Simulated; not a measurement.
PbTiO3: response to strain

The reference is PbTiO₃ (space group P4mm, No. 99; a = 3.860 Å, c = 4.260 Å). Axes: x, y, z lie along a, b, c of the conventional cell.

Strains are applied to the cell and any free atomic positions relax.

Levels (PAW): PBEsol (420 eV, spin-orbit coupling left out); r2SCAN (500 eV, scalar-relativistic without spin-orbit coupling); HSE06 (420 eV, no spin-orbit coupling).

Band gaps by level, all at the geometries relaxed with PBEsol:

```csv
case,PBEsol,r2SCAN,HSE06
base,1.70 eV,2.05 eV,2.93 eV
isotropic strain +1.93 %,1.79 eV,…,3.07 eV
uniaxial strain ε_xx = −3.93 %,1.58 eV,1.93 eV,2.78 eV
"strain tensor (xx, yy, zz, yz, xz, xy) = (+0.55, −0.29, +0.36, −1.69, −0.80, −0.05) %",1.73 eV,…,2.96 eV
```

Task: What belongs in the blanks?

Result: 
- isotropic strain +1.93 %, r2SCAN: 2.15 eV
- strain tensor (xx, yy, zz, yz, xz, xy) = (+0.55, −0.29, +0.36, −1.69, −0.80, −0.05) %, r2SCAN: 2.08 eV

Single points use the geometry relaxed with PBEsol. HSE06 gaps are upper bounds (no full band path). Spin-orbit coupling, missing from the scalar runs, can matter with Pb. Stability against distortions was not tested. All final runs are without spin polarisation.
